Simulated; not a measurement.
**F interstitial in wurtzite ZnO**

Computed with PBE, PAW (plane waves to 420 eV). The supercell holds 96 host sites (3×2×2 repeats of the unit cell), with a 2×2×2 shifted k-point sampling for the final energies. Site at the start: void with 1O nearest, no. 2. Energies of charged states are corrected for periodic images (point charge plus alignment at distant sites). Dielectric constants: PBE linear response of the host. Host gap at this level: 0.74 eV. Finite-size and sampling errors can reach tenths of an eV here. Levels are measured in PBE's own, too narrow, gap. Spin–orbit coupling is left out. Each state is the lowest found from its start.

Formation energies E_f are given with the Fermi level at the valence-band maximum. Chemical conditions: O-rich (Δμ(F) = -2.02 eV, bounded by ZnF2 (P4_2/mnm); only phases computed here count, gases as isolated molecules at 0 K); Zn-rich (Δμ(F) = -3.44 eV, bounded by ZnF2 (P4_2/mnm); only phases computed here count, gases as isolated molecules at 0 K). Reference phases: F: F2 molecule in a box.

The name describes the start; the neighbours show where the atoms ended.

Charges from +1 to −1 were run; one beyond them could lie lower near a band edge.

| charge | moment (μB) | largest move off a lattice site (Å) | neighbours of the last F atom of the defect at the end (Å) | image correction with alignment (eV) | E_f, O-rich (eV) | E_f, Zn-rich (eV) |
|---|---|---|---|---|---|---|
| +1† | not spin-polarised | 0.18 | Zn 2.04, Zn 2.05, Zn 2.05, O 2.41, O 2.41, O 2.41 | 0.07 | – | – |
| 0† | quenched | 0.19 | Zn 2.04, Zn 2.05, Zn 2.05, O 2.41, O 2.41, O 2.41 | 0.00 | 2.29 | 3.71 |
| −1 | not spin-polarised | 0.19 | Zn 2.04, Zn 2.05, Zn 2.05, O 2.41, O 2.41, O 2.41 | 0.11 | 2.38 | 3.81 |

† Not settled in this cell, so no level is given: charge +1: a level filled in part, carriers not clearly localised, level within 0.1 eV of a band edge or past it; charge 0: a level filled in part, carriers not clearly localised, level within 0.1 eV of a band edge or past it.

Starting moments that weren't kept: charge 0 began with 1 μB and ended with 0.0.

No other site or start that was run ended lower by more than 0.1 eV.

Flagged in the runs: a host whose relaxation on this sampling wasn't shown to rest, a strain field that reaches the edge of the cell.
